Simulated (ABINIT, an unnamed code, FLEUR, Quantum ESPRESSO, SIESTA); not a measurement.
One structure in several programs: LiI (Fm-3m, 2 atoms in the cell)

Self-consistent single point.

```
CELL_PARAMETERS angstrom
      0.00000     2.92748     2.92748
      2.92748     0.00000     2.92748
      2.92748     2.92748     0.00000
ATOMIC_POSITIONS crystal
  Li 0.00000 0.00000 0.00000
  I  0.50000 0.50000 0.50000
```

Shared settings, as the unnamed code writes them: kpoints.mp_grid.grid = 8 8 8; magnetization.spin_orbit = true; scf.occupations.method = fixed. Potentials and cutoffs stand in the table.

```
code                                                                                                                                                                   model  pressure (GPa)  gap on the mesh (eV)           cutoff
----------------  ----------------------------------------------------------------------------------------------------------------------------------------------------------  --------------  --------------------  ---------------
unnamed                                                                                                                      PBE with spin-orbit coupling, default PAW files            2.00                 4.023          default
SIESTA            GGA PBE with spin-orbit coupling, numerical atomic orbitals DZP, PseudoDojo PBE fully relativistic norm-conserving potentials (rewritten from UPF to PSML)               –                 4.287      grid 400 Ry
ABINIT                                                                         PBE, spin-orbit coupling, norm-conserving pseudopotentials (PseudoDojo nc-fr-04 PBE standard)            2.03                 4.014          1007 eV
FLEUR                                                              PBE, all-electron FLAPW (FLEUR), scalar-relativistic valence with spin-orbit coupling in second variation               –                 4.036  Kmax 4.3 1/bohr
Quantum ESPRESSO                                                              PBE, spin-orbit coupling, PseudoDojo fully relativistic norm-conserving (PBE) pseudopotentials            2.03                 4.014            75 Ry
```

A dash marks a value that a program does not give, or that is left out as unsure.

Gaps are read on the mesh.

The spread over the programs that give each value: pressure within 0.03 GPa; gap on the mesh within 0.273 eV.

SIESTA uses small atom-centred bases, whose incompleteness enters pressures, forces and empty levels differently from a plane-wave cutoff. FLEUR treats all electrons, but the usual bases taken here (sphere radii, linearisation, local orbitals, empty states) were not tested for convergence, so the values are no reference for the others. The unnamed code's pressure is given at a fixed set of plane waves, as the other plane-wave codes print theirs. In the gap, SIESTA (by 0.273) lies more than 0.12 eV from the median of the plane-wave programs.

The starting cell comes from a database of computed structures (which also holds hypothetical and non-ambient phases and stackings), without a prior relaxation at this level. Its lattice was rescaled by a random factor within 2.5 % of one.

Left out of this page: Elk (with a known weakness of the program).

Keys are those of the unnamed code.
